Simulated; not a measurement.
Start of a relaxation of Ni-slab on WS2 (a run towards one local minimum of the spacing) (WS2 trigonal-prismatic (1H); layers strained to one cell; started ferromagnetic):

```yaml
crystal:
  lattice:
    - [6.31872, 0.00000, 0.00000]
    - [-3.15936, 5.47217, 0.00000]
    - [0.00000, 0.00000, 30.06800]
  atoms:
    - { symbol: S, position: [0.33333, 0.16667, 0.29932] }
    - { symbol: S, position: [0.33333, 0.66667, 0.29932] }
    - { symbol: S, position: [0.83333, 0.16667, 0.29932] }
    - { symbol: S, position: [0.83333, 0.66667, 0.29932] }
    - { symbol: W, position: [0.16667, 0.33333, 0.35154] }
    - { symbol: W, position: [0.16667, 0.83333, 0.35154] }
    - { symbol: W, position: [0.66667, 0.33333, 0.35154] }
    - { symbol: W, position: [0.66667, 0.83333, 0.35154] }
    - { symbol: S, position: [0.33333, 0.16667, 0.40375] }
    - { symbol: S, position: [0.33333, 0.66667, 0.40375] }
    - { symbol: S, position: [0.83333, 0.16667, 0.40375] }
    - { symbol: S, position: [0.83333, 0.66667, 0.40375] }
    - { symbol: Ni, position: [0.23810, 0.04762, 0.50020], spin: 0.7 }
    - { symbol: Ni, position: [0.38095, 0.47619, 0.50020], spin: 0.7 }
    - { symbol: Ni, position: [0.52381, 0.90476, 0.50020], spin: 0.7 }
    - { symbol: Ni, position: [0.66667, 0.33333, 0.50020], spin: 0.7 }
    - { symbol: Ni, position: [0.80952, 0.76190, 0.50020], spin: 0.7 }
    - { symbol: Ni, position: [0.95238, 0.19048, 0.50020], spin: 0.7 }
    - { symbol: Ni, position: [0.09524, 0.61905, 0.50020], spin: 0.7 }
    - { symbol: Ni, position: [0.04762, 0.80952, 0.56702], spin: 0.7 }
    - { symbol: Ni, position: [0.19048, 0.23810, 0.56702], spin: 0.7 }
    - { symbol: Ni, position: [0.33333, 0.66667, 0.56702], spin: 0.7 }
    - { symbol: Ni, position: [0.47619, 0.09524, 0.56702], spin: 0.7 }
    - { symbol: Ni, position: [0.61905, 0.52381, 0.56702], spin: 0.7 }
    - { symbol: Ni, position: [0.76191, 0.95238, 0.56702], spin: 0.7 }
    - { symbol: Ni, position: [0.90476, 0.38095, 0.56702], spin: 0.7 }
    - { symbol: Ni, position: [0.00000, 0.00000, 0.63384], spin: 0.7 }
    - { symbol: Ni, position: [0.14286, 0.42857, 0.63384], spin: 0.7 }
    - { symbol: Ni, position: [0.28571, 0.85714, 0.63384], spin: 0.7 }
    - { symbol: Ni, position: [0.42857, 0.28571, 0.63384], spin: 0.7 }
    - { symbol: Ni, position: [0.57143, 0.71429, 0.63384], spin: 0.7 }
    - { symbol: Ni, position: [0.71429, 0.14286, 0.63384], spin: 0.7 }
    - { symbol: Ni, position: [0.85714, 0.57143, 0.63384], spin: 0.7 }
    - { symbol: Ni, position: [0.23810, 0.04762, 0.70066], spin: 0.7 }
    - { symbol: Ni, position: [0.38095, 0.47619, 0.70066], spin: 0.7 }
    - { symbol: Ni, position: [0.52381, 0.90476, 0.70066], spin: 0.7 }
    - { symbol: Ni, position: [0.66667, 0.33333, 0.70066], spin: 0.7 }
    - { symbol: Ni, position: [0.80952, 0.76190, 0.70066], spin: 0.7 }
    - { symbol: Ni, position: [0.95238, 0.19048, 0.70066], spin: 0.7 }
    - { symbol: Ni, position: [0.09524, 0.61905, 0.70066], spin: 0.7 }
```

These are PBE+D3(BJ) (plane waves to 420 eV, PAW) values and carry that method's errors. Spin–orbit coupling is left out. Its k-point mesh 6×6×1, Fermi–Dirac width 0.05 eV. A dipole correction is on.

Held fixed: the whole cell; x and y of atoms 27, 28, 29, 30, 31, 32, 33, 34, 35, 36, 37, 38, 39, 40 are held; free forces relaxed under 0.02 eV/Å.

What does it relax into, and how much energy is released?

The energy falls by 1.318 eV, and the end has space group P3, which the start had and the run cannot lower; the largest move of an atom within the cell is 0.566 Å (S10).

```yaml
crystal:
  lattice:
    - [6.31872, 0.00000, 0.00000]
    - [-3.15936, 5.47217, 0.00000]
    - [0.00000, 0.00000, 30.06800]
  atoms:
    - { symbol: S, position: [0.33399, 0.16608, 0.31518] }
    - { symbol: S, position: [0.33333, 0.66667, 0.31481] }
    - { symbol: S, position: [0.83392, 0.16791, 0.31518] }
    - { symbol: S, position: [0.83209, 0.66601, 0.31518] }
    - { symbol: W, position: [0.16829, 0.33496, 0.36723] }
    - { symbol: W, position: [0.16667, 0.83171, 0.36723] }
    - { symbol: W, position: [0.66667, 0.33333, 0.36788] }
    - { symbol: W, position: [0.66504, 0.83333, 0.36723] }
    - { symbol: S, position: [0.32948, 0.16219, 0.42006] }
    - { symbol: S, position: [0.33333, 0.66667, 0.42257] }
    - { symbol: S, position: [0.83781, 0.16729, 0.42006] }
    - { symbol: S, position: [0.83271, 0.67052, 0.42006] }
    - { symbol: Ni, position: [0.24256, 0.05585, 0.48978], spin: 0.7 }
    - { symbol: Ni, position: [0.38163, 0.48018, 0.49207], spin: 0.7 }
    - { symbol: Ni, position: [0.51982, 0.90145, 0.49207], spin: 0.7 }
    - { symbol: Ni, position: [0.66667, 0.33333, 0.49458], spin: 0.7 }
    - { symbol: Ni, position: [0.81329, 0.75744, 0.48978], spin: 0.7 }
    - { symbol: Ni, position: [0.94415, 0.18671, 0.48978], spin: 0.7 }
    - { symbol: Ni, position: [0.09855, 0.61837, 0.49207], spin: 0.7 }
    - { symbol: Ni, position: [0.04969, 0.81115, 0.55862], spin: 0.7 }
    - { symbol: Ni, position: [0.18885, 0.23854, 0.55862], spin: 0.7 }
    - { symbol: Ni, position: [0.33333, 0.66667, 0.56056], spin: 0.7 }
    - { symbol: Ni, position: [0.47548, 0.09462, 0.56013], spin: 0.7 }
    - { symbol: Ni, position: [0.61914, 0.52452, 0.56013], spin: 0.7 }
    - { symbol: Ni, position: [0.76146, 0.95031, 0.55862], spin: 0.7 }
    - { symbol: Ni, position: [0.90538, 0.38086, 0.56013], spin: 0.7 }
    - { symbol: Ni, position: [0.00000, 0.00000, 0.62679], spin: 0.7 }
    - { symbol: Ni, position: [0.14286, 0.42857, 0.62775], spin: 0.7 }
    - { symbol: Ni, position: [0.28571, 0.85714, 0.62775], spin: 0.7 }
    - { symbol: Ni, position: [0.42857, 0.28571, 0.62757], spin: 0.7 }
    - { symbol: Ni, position: [0.57143, 0.71429, 0.62775], spin: 0.7 }
    - { symbol: Ni, position: [0.71429, 0.14286, 0.62757], spin: 0.7 }
    - { symbol: Ni, position: [0.85714, 0.57143, 0.62757], spin: 0.7 }
    - { symbol: Ni, position: [0.23810, 0.04762, 0.69525], spin: 0.7 }
    - { symbol: Ni, position: [0.38095, 0.47619, 0.69563], spin: 0.7 }
    - { symbol: Ni, position: [0.52381, 0.90476, 0.69563], spin: 0.7 }
    - { symbol: Ni, position: [0.66667, 0.33333, 0.69552], spin: 0.7 }
    - { symbol: Ni, position: [0.80952, 0.76190, 0.69525], spin: 0.7 }
    - { symbol: Ni, position: [0.95238, 0.19048, 0.69525], spin: 0.7 }
    - { symbol: Ni, position: [0.09524, 0.61905, 0.69563], spin: 0.7 }
```
